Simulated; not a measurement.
Start from FeNi3 in the Cu3Au type structure (space group Pm-3m, No. 221; a = 3.545 Å; ferromagnetic; relaxed with 0.1 eV smearing). Axes: x, y, z lie along the cube axes.

Calculations: unnamed code, PBE, PAW, cutoff 420 eV, scalar-relativistic without spin-orbit coupling.

A first run, uniaxial strain ε_xx = −1.00 %, gives secant values C11 ≈ 280 GPa and C12 ≈ 160 GPa from its stress. A second run applies isotropic strain −2.15 %.

### Question
What does linear elasticity predict for the bulk modulus −ΔP/(ΔV/V₀) in the second run, and what does the run give?

### Answer
Linear elasticity: (C11 + 2 C12)/3 = 200 GPa. The run gives 230 GPa; any difference comes from nonlinear terms at these strains and numerical noise.

Other magnetic orders, which the real material may have, were not ruled out. Whether these cells are dynamically stable was not tested.
